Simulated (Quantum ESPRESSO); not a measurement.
Quantum ESPRESSO run on MoSe2 (P6_3/mmc, 6 atoms in the cell): self-consistent single point.

Computed with rVV10, PSlibrary PAW (PBE) pseudopotentials (plane waves; Quantum ESPRESSO 7.5).

```xyz
6
Lattice="3.3260 0.0000 0.0000 -1.6630 2.8804 0.0000 0.0000 0.0000 13.8969" Properties=species:S:1:pos:R:3 pbc="T T T"
Mo     0.0000     0.0000     3.4742
Mo     0.0000     0.0000    10.4226
Se     0.0000     1.9203     5.1272
Se     1.6630     0.9601     8.7696
Se     1.6630     0.9601    12.0757
Se     0.0000     1.9203     1.8212
```

Reference input (self-consistent single point, DFT, LDA (PZ), plane waves, PSlibrary PAW (LDA) pseudopotentials): ecutwfc = 55 Ry; ecutrho = 330 Ry; occupations = smearing; smearing = gaussian; degauss = 0.000734986 Ry; potentials = {Mo: Mo.pz-spn-kjpaw_psl.1.0.0.UPF, Se: Se.pz-n-kjpaw_psl.1.0.0.UPF}; K_POINTS = automatic 6 6 2 0 0 0; conv_thr = 1e-10 Ry; mixing_beta = 0.4. This run's input differs from it in these lines:

```diff
@@ -20,2 +20,3 @@
   degauss = 0.000734986,
+  input_dft = 'rvv10',
 /
@@ -26,4 +27,4 @@
 ATOMIC_SPECIES
-Mo    95.9500  Mo.pz-spn-kjpaw_psl.1.0.0.UPF
-Se    78.9710  Se.pz-n-kjpaw_psl.1.0.0.UPF
+Mo    95.9500  Mo.pbe-spn-kjpaw_psl.1.0.0.UPF
+Se    78.9710  Se.pbe-n-kjpaw_psl.1.0.0.UPF
 ATOMIC_POSITIONS {angstrom}
```

Output, abridged:

```
     Self-consistent Calculation

     iteration #  1     ecut=    55.00 Ry     beta= 0.40

---- Real-time Memory Report at c_bands before calling an iterative solver
           348 MiB given to the printing process from OS
           106 MiB allocation reported by mallinfo(arena+hblkhd)
------------------

     Threshold (ethr) on eigenvalues was too large:
     Diagonalizing with lowered threshold

---- Real-time Memory Report at c_bands before calling an iterative solver
           398 MiB given to the printing process from OS
           131 MiB allocation reported by mallinfo(arena+hblkhd)
------------------

   [... lines left out ...]

     total energy              =   -1500.99677568 Ry
     estimated scf accuracy    <          2.0E-10 Ry

     iteration # 15     ecut=    55.00 Ry     beta= 0.40

---- Real-time Memory Report at c_bands before calling an iterative solver
           438 MiB given to the printing process from OS
           156 MiB allocation reported by mallinfo(arena+hblkhd)
------------------

     ----------------------------------------------------------------

     Non-local correlation energy =              0.226702175628841

     ----------------------------------------------------------------
     End of self-consistent calculation

     the Fermi energy is     9.3743 ev

!    total energy              =   -1500.99677568 Ry
     estimated scf accuracy    <          2.9E-12 Ry
     smearing contrib. (-TS)   =      -0.00000000 Ry
     internal energy E=F+TS    =   -1500.99677568 Ry

      -> PAW hartree energy AE =     204.38137316 Ry
      -> PAW hartree energy PS =    -203.14888906 Ry
      -> PAW xc energy AE      =   -1206.39265175 Ry
      -> PAW xc energy PS      =      57.34301216 Ry
      -> total E_H with PAW    =     132.05514772 Ry
      -> total E_XC with PAW   =   -1214.13303330 Ry

     convergence has been achieved in  15 iterations

     ----------------------------------------------------------------

     Non-local correlation energy =              0.226702175628841

   [... lines left out ...]
     Total force =     0.067339     Total SCF correction =     0.000001
   [... lines left out ...]

     ----------------------------------------------------------------

          total   stress  (Ry/bohr**3)                   (kbar)     P=       40.63
   0.00025226   0.00000000   0.00000000           37.11        0.00        0.00
   0.00000000   0.00025226   0.00000000            0.00       37.11        0.00
   0.00000000   0.00000000   0.00032403            0.00        0.00       47.67

   JOB DONE.
```

The run converged in 15 iterations. Against the reference run the pressure goes from -5.17 to 4.06 GPa, the largest force goes from 0.287 to 0.866 eV/Å and the gap on the mesh goes from 1.117 to 1.090 eV.

The starting cell comes from a database of computed structures, without a prior relaxation at this level. Its layers are stacked with Mo directly above Mo (2Ha, as in NbSe2), not with Mo above Se as in ordinary 2H-MoSe2, which has the same space group. With a pressure of about 4 GPa the cell is away from its equilibrium volume at this level.

Cost on one core of a shared machine: roughly 2 min.
